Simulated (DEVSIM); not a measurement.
Structure: Co/Ta2O5/n-Si capacitor, at 400 K.

| layer (left to right) | material | thickness (nm) | Nd (cm⁻³) |
|---|---|---|---|
| 1 | Ta2O5 | 10.0 | - |
| 2 | Si | 8900 | 4.2e15 |

Metal gate on the left, work function 5 eV. Fixed charge at the semiconductor interface 4.9e10 cm⁻² (in units of +e); no interface traps.

The device is made up for the run: typed textbook-type constants, with dimensions and the other settings drawn at random. Values at 300 K; Nc and Nv go as T^1.5, mobilities as T to minus their exponent, the gap by Varshni's rule with the affinity fixed.

```tsv
parameter	Ta2O5	Si
gap (eV)	4.4	1.124
affinity (eV)	3.3	4.05
permittivity	24	11.7
Nc (cm⁻³)	-	2.86e19
Nv (cm⁻³)	-	3.1e19
Varshni α (eV/K)	-	0.000473
Varshni β (K)	-	636
```

Model (solved in DEVSIM): 1D Poisson equation in equilibrium, Boltzmann statistics, complete ionisation; no quantum confinement or tunnelling. Metal contacts follow the ideal Schottky-Mott rule: no Fermi-level pinning, no interface dipoles.

Give the band bending (positive: bands bend down) and minority sheet density.


```json
[
 {"Vg (V)": "-0.4", "ψs (V)": "-0.759", "minority carriers (cm⁻²)": "3.4e12"},
 {"Vg (V)": "-0.1", "ψs (V)": "-0.661", "minority carriers (cm⁻²)": "7.0e11"},
 {"Vg (V)": "0.2", "ψs (V)": "-0.416", "minority carriers (cm⁻²)": "2.2e9"},
 {"Vg (V)": "0.5", "ψs (V)": "-0.122", "minority carriers (cm⁻²)": "< 1e8"},
 {"Vg (V)": "0.8", "ψs (V)": "0.147", "minority carriers (cm⁻²)": "< 1e8"},
 {"Vg (V)": "1.1", "ψs (V)": "0.281", "minority carriers (cm⁻²)": "< 1e8"}
]
```
